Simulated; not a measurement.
Cell of (SrO)7/(BaO)7 rock salt (110) superlattice on BaO, with its geometry taken from a PBE run:

```yaml
crystal:
  lattice:
    - [3.94120, 0.00000, 0.00000]
    - [0.00000, 5.57372, 0.00000]
    - [0.00000, 0.00000, 26.19516]
  atoms:
    - { symbol: Sr, position: [0.00000, 0.00000, 0.99661] }
    - { symbol: O, position: [0.00000, 0.50000, 0.99830] }
    - { symbol: Sr, position: [0.50000, 0.50000, 0.06478] }
    - { symbol: O, position: [0.50000, 0.00000, 0.06398] }
    - { symbol: Sr, position: [0.00000, 0.00000, 0.13228] }
    - { symbol: O, position: [0.00000, 0.50000, 0.13262] }
    - { symbol: Sr, position: [0.50000, 0.50000, 0.20009] }
    - { symbol: O, position: [0.50000, 0.00000, 0.20009] }
    - { symbol: Sr, position: [0.00000, 0.00000, 0.26790] }
    - { symbol: O, position: [0.00000, 0.50000, 0.26757] }
    - { symbol: Sr, position: [0.50000, 0.50000, 0.33541] }
    - { symbol: O, position: [0.50000, 0.00000, 0.33621] }
    - { symbol: Sr, position: [0.00000, 0.00000, 0.40357] }
    - { symbol: O, position: [0.00000, 0.50000, 0.40188] }
    - { symbol: Ba, position: [0.50000, 0.50000, 0.47498] }
    - { symbol: O, position: [0.50000, 0.00000, 0.47289] }
    - { symbol: Ba, position: [0.00000, 0.00000, 0.54946] }
    - { symbol: O, position: [0.00000, 0.50000, 0.55063] }
    - { symbol: Ba, position: [0.50000, 0.50000, 0.62503] }
    - { symbol: O, position: [0.50000, 0.00000, 0.62452] }
    - { symbol: Ba, position: [0.00000, 0.00000, 0.70009] }
    - { symbol: O, position: [0.00000, 0.50000, 0.70009] }
    - { symbol: Ba, position: [0.50000, 0.50000, 0.77515] }
    - { symbol: O, position: [0.50000, 0.00000, 0.77566] }
    - { symbol: Ba, position: [0.00000, 0.00000, 0.85073] }
    - { symbol: O, position: [0.00000, 0.50000, 0.84956] }
    - { symbol: Ba, position: [0.50000, 0.50000, 0.92521] }
    - { symbol: O, position: [0.50000, 0.00000, 0.92729] }
```

Computed with PBE with spin-orbit coupling (plane waves to 420 eV, PAW).  Its k-point mesh 6×4×1, Fermi–Dirac width 0.01 eV.

Give the plane-averaged electrostatic potential energy of an electron along the normal (the smooth PAW potential), about its mean over the cell.


```
z (Å) | V (eV)
    0.000 | # -5.71
    0.291 | ############ -1.93
    0.582 | ########################## 2.97
    0.873 | ############################## 4.16
    1.164 | ##################### 1.00
    1.455 | ##### -4.07
    1.746 |  -5.78
    2.037 | ########### -2.34
    2.328 | ######################### 2.65
    2.620 | ############################## 4.10
    2.911 | ###################### 1.42
    3.202 | ####### -3.71
    3.493 |  -5.91
    3.784 | ######### -2.86
    4.075 | ######################## 2.25
    4.366 | ############################## 4.19
    4.657 | ####################### 1.92
    4.948 | ######## -3.22
    5.239 |  -5.89
    5.530 | ######## -3.30
    5.821 | ####################### 1.85
    6.112 | ############################## 4.19
    6.403 | ######################## 2.32
    6.694 | ######### -2.78
    6.985 |  -5.90
    7.276 | ###### -3.78
    7.567 | ###################### 1.34
    7.859 | ############################## 4.09
    8.150 | ########################## 2.71
    8.441 | ########### -2.26
    8.732 |  -5.76
    9.023 | ##### -4.14
    9.314 | #################### 0.92
    9.605 | ############################## 4.15
    9.896 | ########################### 3.03
   10.187 | ############ -1.84
   10.478 | # -5.69
   10.769 | #### -4.52
   11.060 | ################### 0.40
   11.351 | ############################# 3.72
   11.642 | ########################### 3.18
   11.933 | ################### 0.57
   12.224 | ############ -1.74
   12.515 | ########### -2.09
   12.807 | ################# -0.32
   13.243 | ########################## 2.96
   13.534 | ########################### 3.12
   13.825 | ###################### 1.39
   14.116 | ############## -1.17
   14.407 | ########### -2.32
   14.698 | ############## -1.16
   14.989 | ###################### 1.50
   15.281 | ############################ 3.41
   15.572 | ########################### 3.13
   15.863 | #################### 0.76
   16.154 | ############# -1.61
   16.445 | ########### -2.17
   16.736 | ################ -0.50
   17.027 | ######################## 2.17
   17.318 | ############################ 3.41
   17.609 | ######################### 2.66
   17.900 | ################## 0.07
   18.191 | ############ -2.00
   18.482 | ############ -2.02
   18.773 | ################## 0.02
   19.064 | ######################### 2.63
   19.355 | ############################ 3.42
   19.646 | ######################## 2.21
   19.937 | ################ -0.46
   20.228 | ########### -2.15
   20.520 | ############# -1.64
   20.811 | #################### 0.71
   21.102 | ########################### 3.10
   21.393 | ############################ 3.42
   21.684 | ###################### 1.55
   21.975 | ############## -1.12
   22.266 | ########### -2.32
   22.557 | ############## -1.20
   22.848 | ###################### 1.35
   23.139 | ########################### 3.11
   23.430 | ########################## 2.98
   23.721 | ##################### 1.05
   24.012 | ############# -1.37
   24.303 | ########### -2.22
   24.594 | ############### -0.78
   24.885 | ####################### 1.99
   25.176 | ############################# 3.75
   25.468 | ########################## 2.70
   25.759 | ########### -2.17
   26.050 |  -5.77
```
